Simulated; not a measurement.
A structure of GaSe on SnS2 (SnS2 octahedral (1T); facing atoms over hollows or bridges; layers strained to one cell) off equilibrium:

```xyz
7
Lattice="3.6643 0.0000 0.0000 -1.8321 3.1734 0.0000 0.0000 0.0000 28.8600" Properties=species:S:1:pos:R:3 pbc="T T T"
S      1.8321     1.0578     9.0000
Sn     0.0000     0.0000    10.4800
S      0.0000     2.1156    11.9600
Se     1.8321     1.0578    15.0600
Ga     0.0000     0.0000    16.2300
Ga     0.0000     0.0000    18.6900
Se     1.8321     1.0578    19.8600
```

Level of theory: PBE+D3(BJ) (plane waves to 420 eV, PAW). No spin–orbit coupling. Its k-point mesh 9×9×1, Fermi–Dirac width 0.01 eV. A dipole correction is on.

What forces act on the atoms (eV/Å, in the order given)?


| atom | Fx | Fy | Fz |
|---|---|---|---|
| S1 | 0.000 | 0.000 | -0.038 |
| Sn2 | 0.000 | 0.000 | 0.011 |
| S3 | 0.000 | 0.000 | 0.057 |
| Se4 | 0.000 | 0.000 | -0.512 |
| Ga5 | 0.000 | 0.000 | 0.593 |
| Ga6 | 0.000 | 0.000 | -0.639 |
| Se7 | 0.000 | 0.000 | 0.527 |
